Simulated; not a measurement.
Start from NiCl2 (space group R-3m, No. 166; a = 3.4492 Å, c = 17.1849 Å (hexagonal axes); ferromagnetic; layered, stacked along the Cartesian z axis).

Method: r2SCAN+rVV10, spin-orbit coupling left out.

For the base:

- Width of the top valence band: 0.81 eV
- Smallest direct gap: 2.43 eV
- Volume per atom: 19.67 Å³

One thing is altered: cell and atoms relaxed at a pressure of 5 GPa.

### Question
What happens to the width of the top valence band?

### Answer
The width of the top valence band increases by 0.09 eV, from 0.81 eV to 0.90 eV.

### Question
How does this affect the smallest direct gap?

### Answer
The smallest direct gap drops by 0.263 eV to 2.16 eV.

### Question
How does this affect the volume per atom?

### Answer
The volume per atom drops by 2.10 Å³ to 17.57 Å³.

Load acts through the strain it causes; cell and atoms are relaxed under it. Stability against distortions was not tested. Competing high-pressure phases were not computed. No Hubbard U is applied and the magnetic state is the run's own (NiCl2 ferromagnetic); small cells can't hold the antiferromagnetic order that many such compounds have, so gaps and moments can be off. Where the two band edges lie in opposite spin channels, the gap is a spin-flip gap.
